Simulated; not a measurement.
# How far PBE and r2SCAN part for LiNbSe2, pressure 100 GPa

Take LiNbSe$_{2}$ (space group P6_3/mmc, No. 194; a = 3.529 Å, c = 13.608 Å; a cell from a computed database, its experimental status unchecked) as the base.

(Cell as relaxed with PBE.)

Levels (PAW): PBE (420 eV, without spin-orbit coupling); r2SCAN (500 eV, no spin-orbit coupling).

Each level relaxes its own structure.

| base | PBE | r2SCAN |
|---|---|---|
| volume per atom | 18.35 Å³ | 18.22 Å³ |
| lattice parameter a | 3.529 Å | 3.524 Å |
| band gap | 0.60 eV | 0.74 eV |

Modification: a hydrostatic pressure of 100 GPa.

```json
[
 {"quantity": "lattice parameter a", "PBE": "3.034 Å", "r2SCAN": "3.042 Å"},
 {"quantity": "hole mass", "PBE": "0.55 mₑ along c, 0.31 mₑ across (at Γ)", "r2SCAN": "0.50 mₑ along c, 0.27 mₑ across (at Γ)"},
 {"quantity": "smallest direct gap", "PBE": "1.48 eV", "r2SCAN": "1.67 eV"},
 {"quantity": "c/a ratio", "PBE": "3.721", "r2SCAN": "3.708"}
]
```

PBE's lattice parameter a lies 0.0086 Å below r2SCAN's (0.3 %); PBE's smallest direct gap lies 0.19 eV below r2SCAN's; PBE's c/a ratio lies 0.013 above r2SCAN's. Neither level is exact; r2SCAN is the comparison here, not a measurement.

Load acts through the strain it causes; cell and atoms are relaxed under it. Effective masses come from finite differences of ±0.01 Å⁻¹. Whether these cells are dynamically stable was not tested. No other phases were tried under pressure. A zero or small gap of LiNbSe2 under pressure 100 GPa can be the functional's error rather than a property of the material.
